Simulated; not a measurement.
B on the Si site in 3C silicon carbide. Calculation: PBE, PAW (plane waves to 420 eV), at charge +1 and without spin polarisation. Boron on silicon is an acceptor, so this charge leaves two holes at the top of the valence band rather than a localised positive charge, and the Makov–Payne correction for a localised charge shouldn't be relied on here.

Input file:

Input:
```yaml
crystal:
  lattice:
    - [8.76, 0.0, 0.0]
    - [0.0, 0.0, -8.76]
    - [0.0, 8.76, 0.0]
  atoms:
    - { symbol: B, position: [0.0043961978, 0.0011551476, -0.0007012569] }
    - { symbol: Si, position: [0.0003432634, 0.2483289831, 0.2428276412] }
    - { symbol: Si, position: [0.2453167464, 0.0011806926, 0.2429903405] }
    - { symbol: Si, position: [0.2460909299, 0.2502011052, 0.0013222375] }
    - { symbol: C, position: [0.1251627818, 0.1278472648, 0.37231112] }
    - { symbol: C, position: [0.1212448901, 0.371807556, 0.1238748419] }
    - { symbol: C, position: [0.3775626491, 0.1252069971, 0.126862654] }
    - { symbol: C, position: [0.3748657492, 0.3748702967, 0.3743180983] }
    - { symbol: Si, position: [0.0002938509, -0.000238728, 0.5006449372] }
    - { symbol: Si, position: [0.0001333943, 0.2423929475, 0.7532419144] }
    - { symbol: Si, position: [0.2503398785, 0.0016753439, 0.7550013823] }
    - { symbol: Si, position: [0.2500121896, 0.2497581982, 0.5006730965] }
    - { symbol: C, position: [0.1184307659, 0.1183628859, 0.8816994492] }
    - { symbol: C, position: [0.1246044563, 0.3737529551, 0.6253265423] }
    - { symbol: C, position: [0.3733042126, 0.12449275, 0.6262073342] }
    - { symbol: C, position: [0.3730323801, 0.3735166153, 0.8747646447] }
    - { symbol: Si, position: [-0.000374217, 0.499712227, 0.0000322248] }
    - { symbol: Si, position: [-0.0029277802, 0.7554902527, 0.2480731569] }
    - { symbol: Si, position: [0.2499845782, 0.5007161678, 0.249740609] }
    - { symbol: Si, position: [0.244252152, 0.7556222187, 0.0029779841] }
    - { symbol: C, position: [0.1246389269, 0.6257023452, 0.3739620175] }
    - { symbol: C, position: [0.1172285393, 0.8808354366, 0.1187247221] }
    - { symbol: C, position: [0.3735352893, 0.6254511533, 0.1247681698] }
    - { symbol: C, position: [0.3734828298, 0.8753026825, 0.3737242337] }
    - { symbol: Si, position: [0.0007655524, 0.5000092923, 0.5002988139] }
    - { symbol: Si, position: [0.0008178642, 0.7576589166, 0.7541151282] }
    - { symbol: Si, position: [0.2500666632, 0.5002783137, 0.7503140511] }
    - { symbol: Si, position: [0.249218144, 0.750512583, 0.5000626045] }
    - { symbol: C, position: [0.1220296668, 0.6271172534, 0.8765904493] }
    - { symbol: C, position: [0.1221838335, 0.8777407847, 0.6255670544] }
    - { symbol: C, position: [0.3742087348, 0.6243835161, 0.6248866407] }
    - { symbol: C, position: [0.3751821544, 0.8768252936, 0.87120909] }
    - { symbol: Si, position: [0.5003173745, -0.0007814767, -0.0006417145] }
    - { symbol: Si, position: [0.500323863, 0.2496692355, 0.2489159634] }
    - { symbol: Si, position: [0.7551348521, -0.0025852274, 0.2492136026] }
    - { symbol: Si, position: [0.7571328107, 0.2478766735, -0.0020555856] }
    - { symbol: C, position: [0.6257209513, 0.1239449597, 0.373904153] }
    - { symbol: C, position: [0.6264569871, 0.3734690206, 0.1238514937] }
    - { symbol: C, position: [0.8852358628, 0.1159558026, 0.1120135427] }
    - { symbol: C, position: [0.8751295434, 0.373725232, 0.3739025233] }
    - { symbol: Si, position: [0.500706712, -0.0000253483, 0.4998835175] }
    - { symbol: Si, position: [0.5004963089, 0.2490912253, 0.7503472057] }
    - { symbol: Si, position: [0.7557637392, 0.0019322251, 0.7566474225] }
    - { symbol: Si, position: [0.7505773285, 0.2500676489, 0.4995520699] }
    - { symbol: C, position: [0.6217234828, 0.126603435, 0.8761908524] }
    - { symbol: C, position: [0.6244015429, 0.3743776196, 0.6242980437] }
    - { symbol: C, position: [0.8780919483, 0.1261842265, 0.626796415] }
    - { symbol: C, position: [0.8778420387, 0.3772245282, 0.8758704127] }
    - { symbol: Si, position: [0.5002688604, 0.4998062721, -0.000477802] }
    - { symbol: Si, position: [0.4999778416, 0.7498587735, 0.2490801219] }
    - { symbol: Si, position: [0.7509269469, 0.5002593657, 0.249499325] }
    - { symbol: Si, position: [0.7524668028, 0.7572951581, -0.0012470824] }
    - { symbol: C, position: [0.6249679521, 0.6240518457, 0.3743724185] }
    - { symbol: C, position: [0.6257124163, 0.8708114209, 0.1233134698] }
    - { symbol: C, position: [0.8775674478, 0.6278473397, 0.124371347] }
    - { symbol: C, position: [0.8736195891, 0.8763533919, 0.3781497423] }
    - { symbol: Si, position: [0.4998497405, 0.4999016618, 0.5004605726] }
    - { symbol: Si, position: [0.5002236705, 0.7508146145, 0.7499937946] }
    - { symbol: Si, position: [0.7500773808, 0.4999288392, 0.7504604931] }
    - { symbol: Si, position: [0.7506912314, 0.7510102287, 0.4999089869] }
    - { symbol: C, position: [0.6258052008, 0.6251366844, 0.8753636333] }
    - { symbol: C, position: [0.6254484428, 0.8748762166, 0.6250616025] }
    - { symbol: C, position: [0.875099262, 0.6255532239, 0.6249520025] }
    - { symbol: C, position: [0.8785292644, 0.8809090416, 0.883897853] }
  host:
    repeats: [2, 2, 2]
    atoms:
      - { symbol: Si, position: [0.0, 0.0, 0.0] }
      - { symbol: Si, position: [0.0, 0.5, 0.5] }
      - { symbol: Si, position: [0.5, 0.0, 0.5] }
      - { symbol: Si, position: [0.5, 0.5, 0.0] }
      - { symbol: C, position: [0.25, 0.25, 0.75] }
      - { symbol: C, position: [0.25, 0.75, 0.25] }
      - { symbol: C, position: [0.75, 0.25, 0.25] }
      - { symbol: C, position: [0.75, 0.75, 0.75] }
basis:
  ecutwfc: 420
  ecutrho_ratio: 4
  xc_grid: 2
kpoints:
  mp_grid: { grid: [2, 2, 2], shift: [0.5, 0.5, 0.5] }
hamiltonian:
  xc: pbe
  dispersion: none
  pseudopotentials: { kind: paw }
total_charge: 1
scf:
  n_extra_bands: 10
  occupations: { method: fermi_dirac, width: 0.01 }
relax:
  f_tol: 0.02
  max_steps: 90
checkpoint:
  write: qp1m0.run
  write_every: 1000
output:
  forces: true
  charged_corrections:
    epsilon: 7.003
    static_epsilon: 10.389
    defect_position: [0.0, 0.0, 0.0]
```

Program output, shortened and rounded:

```
Relaxation: its limit of steps is 90 (relax.max_steps)
WARN dft: RAYON_NUM_THREADS=4 ignored (pool sized by the plan → 4); use --threads N
Pseudopotentials: kind: paw
Pseudopotential: B, paw, valence charge 3
Pseudopotential: Si, paw, valence charge 4
Pseudopotential: C, paw, valence charge 4
Functional definition: PBE
Crystal: 64 atoms, lattice volume = 672.221 Å³
Basis set: ecut = 420 eV, 13205 PW (Γ), exchange–correlation on 120×120×120 points (8 copies of the dense FFT grid, shifted against one another)
Bands: 137, of which v1, the nominal top of the filled ones, is band 127 counted from 1 (126 counted from 0)
Symmetry: 1 space group operations
Space group: P1 (ITA 1), of the structure as read, at distance tolerance 8.8e-5 Å
k-points: 4 of 8 (time reversal used)
Initial density: superposition of atomic densities (neutral atoms scaled as one to the charged cell's electrons …
Initial wavefunctions: pseudopotential atomic-orbital guess
Eigensolver: davidson
Functional: x = pbe(κ = 0.804, μ = 0.219515), c = pbe(β = 0.066725)
SCF iter   1: F=—  HF=-27915.271162 eV  |F-HF|=—  |Δ(HF+E_count)|=         —  Δρ=3.85e-3  dr2=1.09e-1  ethr=1.77e-3  ⟨swp⟩=7.0  Hψ=2859  notcnv=0
all-band conjugate gradients solve this SCF's bands
preconditioner: auto → Resta (q_TF=auto, 2.320 Å⁻¹)
SCF iter   2: F=—  HF=-27915.259036 eV  |F-HF|=—  |Δ(HF+E_count)|=   1.21e-2  Δρ=1.71e-3  dr2=1.43e-2  ethr=4.30e-5  ⟨swp⟩=2.5  Hψ=945  notcnv=0  defer=12
SCF iter   3: F=—  HF=-27915.257729 eV  |F-HF|=—  |Δ(HF+E_count)|=   1.31e-3  Δρ=5.94e-4  dr2=2.16e-3  ethr=5.63e-6  ⟨swp⟩=2.8  Hψ=1025  notcnv=0  defer=12
SCF iter   4: F=—  HF=-27915.257120 eV  |F-HF|=—  |Δ(HF+E_count)|=   6.09e-4  Δρ=1.14e-4  dr2=1.03e-4  ethr=8.52e-7  ⟨swp⟩=2.0  Hψ=936  notcnv=0  defer=12
SCF iter   5: F=—  HF=-27915.257139 eV  |F-HF|=—  |Δ(HF+E_count)|=   1.92e-5  Δρ=4.47e-5  dr2=1.18e-5  ethr=4.04e-8  ⟨swp⟩=2.0  Hψ=982  notcnv=0  defer=12
SCF iter   6: F=-27915.257144 eV  HF=-27915.257145 eV  |F-HF|=3.47e-7  |Δ(HF+E_count)|=   5.29e-6  Δρ=1.02e-5  dr2=8.52e-7  ethr=3.94e-9  ⟨swp⟩=4.0  Hψ=1851  notcnv=0
SCF 1 converged in 6 iterations: F = -27915.257144 eV  dr2 = 8.52e-7
relax step   1: F+E_penalty+E_count = -27915.25714431 eV  Δ(F+E_penalty+E_count) = +0.000e0 eV  max|allowed force component| = 1.261e0 eV/Å  Δτ_max = 0.0000 Å  (6 SCF iters, dr2 threshold 1.00e-5 eV, accepted)
relax step   2: F+E_penalty+E_count = -27915.56770213 eV  Δ(F+E_penalty+E_count) = -3.106e-1 eV  max|allowed force component| = 6.946e-1 eV/Å  Δτ_max = 0.0383 Å  (5 SCF iters, dr2 threshold 9.94e-5 eV, accepted)
relax step   3: F+E_penalty+E_count = -27915.68405325 eV  Δ(F+E_penalty+E_count) = -1.164e-1 eV  max|allowed force component| = 1.206e-1 eV/Å  Δτ_max = 0.0228 Å  (5 SCF iters, dr2 threshold 3.02e-5 eV, accepted)
relax step   4: F+E_penalty+E_count = -27915.68889729 eV  Δ(F+E_penalty+E_count) = -4.844e-3 eV  max|allowed force component| = 6.234e-2 eV/Å  Δτ_max = 0.0051 Å  (5 SCF iters, dr2 threshold 9.09e-7 eV, accepted)
relax step   5: F+E_penalty+E_count = -27915.68929348 eV  Δ(F+E_penalty+E_count) = -3.962e-4 eV  max|allowed force component| = 3.029e-2 eV/Å  Δτ_max = 0.0030 Å  (5 SCF iters, accepted)
relax step   6: F+E_penalty+E_count = -27915.68929483 eV  Δ(F+E_penalty+E_count) = -1.343e-6 eV  max|allowed force component| = 3.093e-2 eV/Å  Δτ_max = 0.0105 Å  (6 SCF iters, accepted)
relax step   7: F+E_penalty+E_count = -27915.68953132 eV  Δ(F+E_penalty+E_count) = -2.365e-4 eV  max|allowed force component| = 4.884e-3 eV/Å  Δτ_max = 0.0028 Å  (5 SCF iters, accepted)
NSCF: frozen V_eff on 4 k-points
the band table was solved once a step of the walk had ended and its energy, with any forces and stress, was formed, with the checks that follow a solve (2547 …
SCF converged after 5 iterations
Stability not checked: this state was not tested for a lower state beside it, because too few of the mixer's solves of this state at the end of the SCF gave a …
Free energy (F): -27915.689531 eV
Harris-Foulkes:  -27915.689531 eV  (|F-HF|=2.66e-8)
Internal energy: -27915.677683 eV  (E = F + TS)
E sigma→0 (E₀):  -27915.683607 eV
Entropy (-TS):   -0.011848 eV (-0.185 meV/atom)
Fermi energy:    8.992865 eV
--- Per-component energies (eV) ---
  E_band       = 834.657303
  E_kinetic    = 4275.984998
  E_local      = -3372.758611  (includes V_loc(G=0)·N_el)
  E_nonlocal   = 1634.933045
  E_hartree    = 1018.895594
  E_xc         = -3323.436387
  E_vxc        = -3452.486237  (∫ρ·V_xc dr)
  E_paw        = -19146.994990  (= ΣΔE_a)
  E_vpaw       = -288.806875  (= ΣTr[D̂ρ^β])
  E_aug_tail   = 0.000357  (compensation charges beyond the density's cutoff)
  E_ewald      = -9002.301689
  E_smearing   = -0.011848  (= −TS)
  E_closure    = -0.000000  (closes the sum)
  E_deformation_potential = 17.629458  (in the stress; not in F)
  Σ components = -27915.689531   (vs F -27915.689531, Δ=0.00e0)
  [band-id]    e_kinetic+e_local+e_nonlocal+2·e_hartree+e_vxc+e_vpaw+e_augmentation_tail = 834.657865   (vs E_band 834.657303, Δ=5.62e-4)
--- Forces (eV/Å), atoms counted from 1 ---
  atom   1  B     -0.00238894     0.00076382    -0.00050475
  atom   2  Si    -0.00180778     0.00226139     0.00120753
  atom   3  Si     0.00017388     0.00143741     0.00218610
  atom   4  Si     0.00224336    -0.00191150     0.00095754
  atom   5  C     -0.00061162     0.00203125    -0.00036168
  atom   6  C      0.00141962     0.00047173    -0.00410704
  atom   7  C      0.00105001    -0.00061199    -0.00211945
  atom   8  C      0.00000990     0.00089279    -0.00140371
  atom   9  Si    -0.00104769    -0.00332588     0.00016404
  atom  10  Si    -0.00035140    -0.00267329    -0.00101255
  atom  11  Si    -0.00057160    -0.00429830     0.00095555
  atom  12  Si     0.00043703    -0.00124933     0.00143018
  atom  13  C      0.00250272    -0.00488198    -0.00300954
  atom  14  C      0.00098704     0.00227204    -0.00116666
  atom  15  C      0.00052318     0.00155761    -0.00208974
  atom  16  C      0.00030216     0.00111772    -0.00078198
  atom  17  Si    -0.00076102    -0.00176388     0.00099813
  atom  18  Si    -0.00016381     0.00012850     0.00256062
  atom  19  Si    -0.00057516    -0.00088045     0.00082882
  atom  20  Si     0.00060728    -0.00282426     0.00387787
  atom  21  C      0.00116768     0.00140563    -0.00176155
  atom  22  C     -0.00008614     0.00408427     0.00403064
  atom  23  C      0.00067366     0.00225695    -0.00172671
  atom  24  C      0.00064757     0.00071085    -0.00104679
  atom  25  Si     0.00004512    -0.00193154     0.00192202
  atom  26  Si     0.00045955     0.00189240     0.00121353
  atom  27  Si    -0.00134158    -0.00151483     0.00209000
  atom  28  Si    -0.00008835    -0.00187050     0.00296285
  atom  29  C      0.00017811     0.00176411    -0.00128178
  atom  30  C      0.00252668     0.00085746    -0.00247429
  atom  31  C      0.00018836     0.00103451    -0.00315713
  atom  32  C      0.00273929     0.00274277    -0.00199582
  atom  33  Si     0.00008807    -0.00114230     0.00099431
  atom  34  Si     0.00089223     0.00061063     0.00084974
  atom  35  Si    -0.00174810    -0.00237319     0.00102861
  atom  36  Si    -0.00296342    -0.00189445     0.00265477
  atom  37  C      0.00073340     0.00142918    -0.00327805
  atom  38  C      0.00105352     0.00263252    -0.00198494
  atom  39  C     -0.00392074     0.00150869     0.00118831
  atom  40  C      0.00025594     0.00070581    -0.00104145
  atom  41  Si    -0.00111687    -0.00148758     0.00122165
  atom  42  Si    -0.00136939    -0.00174479     0.00193657
  atom  43  Si    -0.00079929     0.00083896    -0.00128325
  atom  44  Si    -0.00129826    -0.00210905     0.00296530
  atom  45  C      0.00123076     0.00193895    -0.00103922
  atom  46  C      0.00128440     0.00227363    -0.00160135
  atom  47  C      0.00017209    -0.00078100    -0.00181979
  atom  48  C      0.00146471     0.00074912    -0.00347581
  atom  49  Si    -0.00100875    -0.00056328     0.00167197
  atom  50  Si    -0.00082637    -0.00054398     0.00339303
  atom  51  Si    -0.00138358    -0.00119417     0.00192017
  atom  52  Si     0.00155176     0.00110229     0.00173903
  atom  53  C      0.00075382     0.00098453    -0.00274768
  atom  54  C     -0.00015565     0.00141359    -0.00340141
  atom  55  C     -0.00004998     0.00008882    -0.00120920
  atom  56  C      0.00183818     0.00261149    -0.00190456
  atom  57  Si    -0.00029761    -0.00180143     0.00129624
  atom  58  Si     0.00075685    -0.00184691     0.00284778
  atom  59  Si    -0.00005693    -0.00126130     0.00057429
  atom  60  Si    -0.00070575    -0.00081322     0.00297374
  atom  61  C     -0.00047141    -0.00029093    -0.00117178
  atom  62  C     -0.00062217     0.00108033    -0.00077558
  atom  63  C     -0.00074623     0.00100408    -0.00105204
  atom  64  C     -0.00144275    -0.00094327     0.00119876
  max |Σ_I F_I| component: 1.80e-4 eV/Å
--- Charged-cell corrections in eV (Makov–Payne, q = +1.000 e, ε = 10.389) ---
  F (periodic)     = -27915.689531  (uncorrected; the corrections below are reported, never added to it)
  E_corr1          = +0.224465  (monopole, q²α_M/2εL)
  F Makov-Payne    = -27915.465066  (F + E_corr1; no measured alignment; for a localised charge, not one spread in a band: unchecked)
  no potential alignment in this run, which stands beside a crystal …
--- Band table (eV) ---
--- Relaxed structure (7 steps of the walk, 7 accepted, 0 SCFs on fresh bases) ---
  F+E_penalty+E_count = -27915.68953132 eV   max|allowed force component| = 4.884e-3 eV/Å
  atoms:
    - { symbol: B, position: [0.004148, 0.004511, 0.003175] }
    - { symbol: Si, position: [0.000241, 0.247347, 0.246779] }
    - { symbol: Si, position: [0.247101, 0.000473, 0.246771] }
    - { symbol: Si, position: [0.247135, 0.247377, -7.25627e-05] }
    - { symbol: C, position: [0.124444, 0.124629, 0.374277] }
    - { symbol: C, position: [0.124442, 0.374609, 0.124310] }
    - { symbol: C, position: [0.374428, 0.124623, 0.124309] }
    - { symbol: C, position: [0.374539, 0.374715, 0.374416] }
    - { symbol: Si, position: [2.98611e-05, 0.000232, 0.500209] }
    - { symbol: Si, position: [0.000337, 0.247246, 0.753651] }
    - { symbol: Si, position: [0.247019, 0.000552, 0.753661] }
    - { symbol: Si, position: [0.249863, 0.250092, 0.500346] }
    - { symbol: C, position: [0.115397, 0.115556, 0.883624] }
    - { symbol: C, position: [0.124438, 0.373759, 0.625930] }
    - { symbol: C, position: [0.373574, 0.124613, 0.625936] }
    - { symbol: C, position: [0.373602, 0.373786, 0.874932] }
    - { symbol: Si, position: [2.81356e-05, 0.500804, -0.000196] }
    - { symbol: Si, position: [0.000272, 0.754261, 0.246655] }
    - { symbol: Si, position: [0.249866, 0.500877, 0.249581] }
    - { symbol: Si, position: [0.246991, 0.754244, 1.63832e-05] }
    - { symbol: C, position: [0.124408, 0.626223, 0.373466] }
    - { symbol: C, position: [0.115508, 0.883717, 0.115446] }
    - { symbol: C, position: [0.373588, 0.626216, 0.124315] }
    - { symbol: C, position: [0.373608, 0.875242, 0.373495] }
    - { symbol: Si, position: [0.000556, 0.500441, 0.499927] }
    - { symbol: Si, position: [0.000696, 0.754053, 0.753488] }
    - { symbol: Si, position: [0.249898, 0.500328, 0.750387] }
    - { symbol: Si, position: [0.249885, 0.750912, 0.499792] }
    - { symbol: C, position: [0.124821, 0.625214, 0.874881] }
    - { symbol: C, position: [0.124811, 0.875192, 0.624885] }
    - { symbol: C, position: [0.374738, 0.625105, 0.624808] }
    - { symbol: C, position: [0.374875, 0.875173, 0.874866] }
    - { symbol: Si, position: [0.500562, 0.000233, -0.000200] }
    - { symbol: Si, position: [0.500644, 0.250084, 0.249573] }
    - { symbol: Si, position: [0.754019, 0.000505, 0.246674] }
    - { symbol: Si, position: [0.754000, 0.247247, 2.67308e-05] }
    - { symbol: C, position: [0.626044, 0.124583, 0.373468] }
    - { symbol: C, position: [0.626032, 0.373769, 0.124319] }
    - { symbol: C, position: [0.883569, 0.115661, 0.115442] }
    - { symbol: C, position: [0.875058, 0.373793, 0.373492] }
    - { symbol: Si, position: [0.500212, 0.000792, 0.499929] }
    - { symbol: Si, position: [0.500097, 0.250118, 0.750391] }
    - { symbol: Si, position: [0.753829, 0.000912, 0.753496] }
    - { symbol: Si, position: [0.750688, 0.250116, 0.499793] }
    - { symbol: C, position: [0.625040, 0.124994, 0.874893] }
    - { symbol: C, position: [0.624932, 0.374908, 0.624809] }
    - { symbol: C, position: [0.875031, 0.124990, 0.624904] }
    - { symbol: C, position: [0.875005, 0.375050, 0.874884] }
    - { symbol: Si, position: [0.500209, 0.500438, 0.000231] }
    - { symbol: Si, position: [0.500099, 0.750908, 0.249610] }
    - { symbol: Si, position: [0.750675, 0.500333, 0.249613] }
    - { symbol: Si, position: [0.753818, 0.754057, 0.000424] }
    - { symbol: C, position: [0.624899, 0.625080, 0.374646] }
    - { symbol: C, position: [0.624976, 0.875140, 0.124725] }
    - { symbol: C, position: [0.874968, 0.625160, 0.124729] }
    - { symbol: C, position: [0.874946, 0.875130, 0.374796] }
    - { symbol: Si, position: [0.500324, 0.500550, 0.500034] }
    - { symbol: Si, position: [0.500513, 0.750987, 0.750460] }
    - { symbol: Si, position: [0.750752, 0.500742, 0.750459] }
    - { symbol: Si, position: [0.750751, 0.750984, 0.500212] }
    - { symbol: C, position: [0.625841, 0.626018, 0.875048] }
    - { symbol: C, position: [0.625851, 0.875320, 0.625735] }
    - { symbol: C, position: [0.875142, 0.626023, 0.625731] }
    - { symbol: C, position: [0.881902, 0.882063, 0.881847] }
```
